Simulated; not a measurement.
Defect-free supercell of wurtzite ZnO, sampled at Γ only. The atoms sit slightly off the ideal wurtzite sites, so the log finds the space group Cmc2₁ instead of wurtzite's P6₃mc, and the top two valence levels, degenerate in ideal wurtzite without spin–orbit coupling, are slightly split. These are PBE, PAW (plane waves to 420 eV) values and carry that method's errors.

Input file:

Input:
```yaml
crystal:
  lattice:
    - [3.27948905, 0.0, 0.0]
    - [0.0, 5.68024166, 0.0]
    - [0.0, 0.0, 5.29379166]
  atoms:
    - { symbol: Zn, position: [0.0, 0.3338302, 0.9985327] }
    - { symbol: Zn, position: [0.0, 0.6661698, 0.4985327] }
    - { symbol: Zn, position: [0.5, 0.1661698, 0.4985327] }
    - { symbol: Zn, position: [0.5, 0.8338302, 0.9985327] }
    - { symbol: O, position: [0.0, 0.3331583, 0.3774673] }
    - { symbol: O, position: [0.0, 0.6668417, 0.8774673] }
    - { symbol: O, position: [0.5, 0.1668417, 0.8774673] }
    - { symbol: O, position: [0.5, 0.8331583, 0.3774673] }
  supercell: [3, 2, 2]
basis:
  ecutwfc: 420
  ecutrho_ratio: 4
  xc_grid: 2
kpoints:
  mp_grid: { grid: [1, 1, 1] }
hamiltonian:
  xc: pbe
  dispersion: none
  pseudopotentials: { kind: paw }
scf:
  n_extra_bands: 34
  occupations: { method: fermi_dirac, width: 0.01 }
checkpoint:
  read: host.run
  write: host.mesh.run
  write_every: 1000
  write_wavefunctions: false
output:
  forces: true
  eigenvalues: true
  eigenstates:
    kpoints:
      - [0.0, 0.0, 0.0]
    e_range: [-1.7, 1.7]
    localisation: true
```

Log, shortened and rounded:

```
WARN dft: RAYON_NUM_THREADS=8 ignored (pool sized by the plan → 8); use --threads N
Pseudopotentials: kind: paw
Pseudopotential: Zn, paw, valence charge 12
Pseudopotential: O, paw, valence charge 6
Functional definition: PBE
Crystal: 96 atoms, lattice volume = 1183.371 Å³
Basis set: ecut = 420 eV, 23091 PW (Γ), exchange–correlation on 144×160×144 points (8 copies of the dense FFT grid, shifted against one another)
Bands: 466, of which v1, the nominal top of the filled ones, is band 432 counted from 1 (431 counted from 0)
Symmetry: 96 space group operations
Space group: Cmc21 (ITA 36), of the structure as read, at distance tolerance 1.1e-4 Å
k-points: 1
Initial density: read from a saved state, or passed on in memory by an earlier SCF of this step, an earlier step, the calling program or the single point that …
Stability of the state it starts from, as read at its close in the unpolarized treatment …
Initial wavefunctions: pseudopotential atomic-orbital guess
Eigensolver: davidson (1 slots, one band per worker (no LLC map))
Functional: x = pbe(κ = 0.804, μ = 0.219515), c = pbe(β = 0.066725)
iter 1 solved again at ethr=6.25e-9 eV; its pass at ethr=3.10e-3 eV (dr2=5.40e-5 eV) is discarded
SCF iter   1: F=—  HF=-186567.279676 eV  |F-HF|=—  |Δ(HF+E_count)|=         —  Δρ=4.75e-6  dr2=9.23e-8  ethr=6.25e-9  ⟨swp⟩=4.0  Hψ=3757  notcnv=0
all-band conjugate gradients solve this SCF's bands
preconditioner: auto → Resta (q_TF=auto, 2.589 Å⁻¹)
SCF iter   2: F=-186567.279732 eV  HF=-186567.279732 eV  |F-HF|=4.62e-8  |Δ(HF+E_count)|=   5.59e-5  Δρ=2.53e-6  dr2=3.45e-8  ethr=1.07e-11  ⟨swp⟩=6.0  Hψ=2426  notcnv=0
SCF 1 converged in 2 iterations: F = -186567.279732 eV  dr2 = 3.45e-8
NSCF: frozen V_eff on 1 k-points
SCF converged after 2 iterations
Stability not checked: this state was not tested for a lower state beside it, because too few of the mixer's solves of this state at the end of the SCF gave a …
Free energy (F): -186567.279732 eV
Harris-Foulkes:  -186567.279732 eV  (|F-HF|=4.62e-8)
Internal energy: -186567.279732 eV  (E = F + TS)
E sigma→0 (E₀):  -186567.279732 eV
Fermi energy:    7.102075 eV
--- Per-component energies (eV) ---
  E_band       = 1235.348389
  E_kinetic    = 14645.286074
  E_local      = -97367.908081  (includes V_loc(G=0)·N_el)
  E_nonlocal   = 32051.875985
  E_hartree    = 39984.279710
  E_xc         = -10061.859141
  E_vxc        = -6933.427214  (∫ρ·V_xc dr)
  E_paw        = -95543.036763  (= ΣΔE_a)
  E_vpaw       = -21129.120570  (= ΣTr[D̂ρ^β])
  E_aug_tail   = 0.100133  (compensation charges beyond the density's cutoff)
  E_ewald      = -70276.017649
  E_smearing   = -0.000000  (= −TS)
  E_closure    = 0.000000  (closes the sum)
  Σ components = -186567.279732   (vs F -186567.279732, Δ=0.00e0)
  [band-id]    e_kinetic+e_local+e_nonlocal+2·e_hartree+e_vxc+e_vpaw+e_augmentation_tail = 1235.365748   (vs E_band 1235.348389, Δ=1.74e-2)
--- Forces (eV/Å), atoms counted from 1 ---
  atom   1  Zn     0.00000000    -0.00090548     0.00005757
  atom   2  Zn    -0.00000000     0.00090548     0.00005757
  atom   3  Zn    -0.00000000     0.00090548     0.00005757
  atom   4  Zn     0.00000000    -0.00090548     0.00005757
  atom   5  O      0.00000000    -0.00156506    -0.00007370
  atom   6  O     -0.00000000     0.00156506    -0.00007370
  atom   7  O     -0.00000000     0.00156506    -0.00007370
  atom   8  O      0.00000000    -0.00156506    -0.00007370
  atom   9  Zn     0.00000000    -0.00090548     0.00005757
  atom  10  Zn    -0.00000000     0.00090548     0.00005757
  atom  11  Zn    -0.00000000     0.00090548     0.00005757
  atom  12  Zn     0.00000000    -0.00090548     0.00005757
  atom  13  O      0.00000000    -0.00156506    -0.00007370
  atom  14  O     -0.00000000     0.00156506    -0.00007370
  atom  15  O     -0.00000000     0.00156506    -0.00007370
  atom  16  O      0.00000000    -0.00156506    -0.00007370
  atom  17  Zn     0.00000000    -0.00090548     0.00005757
  atom  18  Zn    -0.00000000     0.00090548     0.00005757
  atom  19  Zn    -0.00000000     0.00090548     0.00005757
  atom  20  Zn     0.00000000    -0.00090548     0.00005757
  atom  21  O      0.00000000    -0.00156506    -0.00007370
  atom  22  O     -0.00000000     0.00156506    -0.00007370
  atom  23  O     -0.00000000     0.00156506    -0.00007370
  atom  24  O      0.00000000    -0.00156506    -0.00007370
  atom  25  Zn     0.00000000    -0.00090548     0.00005757
  atom  26  Zn    -0.00000000     0.00090548     0.00005757
  atom  27  Zn    -0.00000000     0.00090548     0.00005757
  atom  28  Zn     0.00000000    -0.00090548     0.00005757
  atom  29  O      0.00000000    -0.00156506    -0.00007370
  atom  30  O     -0.00000000     0.00156506    -0.00007370
  atom  31  O     -0.00000000     0.00156506    -0.00007370
  atom  32  O      0.00000000    -0.00156506    -0.00007370
  atom  33  Zn     0.00000000    -0.00090548     0.00005757
  atom  34  Zn    -0.00000000     0.00090548     0.00005757
  atom  35  Zn    -0.00000000     0.00090548     0.00005757
  atom  36  Zn     0.00000000    -0.00090548     0.00005757
  atom  37  O      0.00000000    -0.00156506    -0.00007370
  atom  38  O     -0.00000000     0.00156506    -0.00007370
  atom  39  O     -0.00000000     0.00156506    -0.00007370
  atom  40  O      0.00000000    -0.00156506    -0.00007370
  atom  41  Zn     0.00000000    -0.00090548     0.00005757
  atom  42  Zn    -0.00000000     0.00090548     0.00005757
  atom  43  Zn    -0.00000000     0.00090548     0.00005757
  atom  44  Zn     0.00000000    -0.00090548     0.00005757
  atom  45  O      0.00000000    -0.00156506    -0.00007370
  atom  46  O     -0.00000000     0.00156506    -0.00007370
  atom  47  O     -0.00000000     0.00156506    -0.00007370
  atom  48  O      0.00000000    -0.00156506    -0.00007370
  atom  49  Zn     0.00000000    -0.00090548     0.00005757
  atom  50  Zn    -0.00000000     0.00090548     0.00005757
  atom  51  Zn    -0.00000000     0.00090548     0.00005757
  atom  52  Zn     0.00000000    -0.00090548     0.00005757
  atom  53  O      0.00000000    -0.00156506    -0.00007370
  atom  54  O     -0.00000000     0.00156506    -0.00007370
  atom  55  O     -0.00000000     0.00156506    -0.00007370
  atom  56  O      0.00000000    -0.00156506    -0.00007370
  atom  57  Zn     0.00000000    -0.00090548     0.00005757
  atom  58  Zn    -0.00000000     0.00090548     0.00005757
  atom  59  Zn    -0.00000000     0.00090548     0.00005757
  atom  60  Zn     0.00000000    -0.00090548     0.00005757
  atom  61  O      0.00000000    -0.00156506    -0.00007370
  atom  62  O     -0.00000000     0.00156506    -0.00007370
  atom  63  O     -0.00000000     0.00156506    -0.00007370
  atom  64  O      0.00000000    -0.00156506    -0.00007370
  atom  65  Zn     0.00000000    -0.00090548     0.00005757
  atom  66  Zn    -0.00000000     0.00090548     0.00005757
  atom  67  Zn    -0.00000000     0.00090548     0.00005757
  atom  68  Zn     0.00000000    -0.00090548     0.00005757
  atom  69  O      0.00000000    -0.00156506    -0.00007370
  atom  70  O     -0.00000000     0.00156506    -0.00007370
  atom  71  O     -0.00000000     0.00156506    -0.00007370
  atom  72  O      0.00000000    -0.00156506    -0.00007370
  atom  73  Zn     0.00000000    -0.00090548     0.00005757
  atom  74  Zn    -0.00000000     0.00090548     0.00005757
  atom  75  Zn    -0.00000000     0.00090548     0.00005757
  atom  76  Zn     0.00000000    -0.00090548     0.00005757
  atom  77  O      0.00000000    -0.00156506    -0.00007370
  atom  78  O     -0.00000000     0.00156506    -0.00007370
  atom  79  O     -0.00000000     0.00156506    -0.00007370
  atom  80  O      0.00000000    -0.00156506    -0.00007370
  atom  81  Zn     0.00000000    -0.00090548     0.00005757
  atom  82  Zn    -0.00000000     0.00090548     0.00005757
  atom  83  Zn    -0.00000000     0.00090548     0.00005757
  atom  84  Zn     0.00000000    -0.00090548     0.00005757
  atom  85  O      0.00000000    -0.00156506    -0.00007370
  atom  86  O     -0.00000000     0.00156506    -0.00007370
  atom  87  O     -0.00000000     0.00156506    -0.00007370
  atom  88  O      0.00000000    -0.00156506    -0.00007370
  atom  89  Zn     0.00000000    -0.00090548     0.00005757
  atom  90  Zn    -0.00000000     0.00090548     0.00005757
  atom  91  Zn    -0.00000000     0.00090548     0.00005757
  atom  92  Zn     0.00000000    -0.00090548     0.00005757
  atom  93  O      0.00000000    -0.00156506    -0.00007370
  atom  94  O     -0.00000000     0.00156506    -0.00007370
  atom  95  O     -0.00000000     0.00156506    -0.00007370
  atom  96  O      0.00000000    -0.00156506    -0.00007370
  max |Σ_I F_I| component: 7.75e-4 eV/Å
--- Band table (eV) ---
  k-point 0: bands = [bands 421 to 442 of 466] ["6.1394", "6.2488", "6.2488", "6.3594", "6.3594", "6.3604", "6.3604", "6.3651", "6.3651", "6.6535", "6.7323", "6.7350", "7.4635", "9.9093", "9.9093", "10.0976", "10.0976", "10.4698", "10.4698", "11.4098", "11.4098", "11.4098"]
```
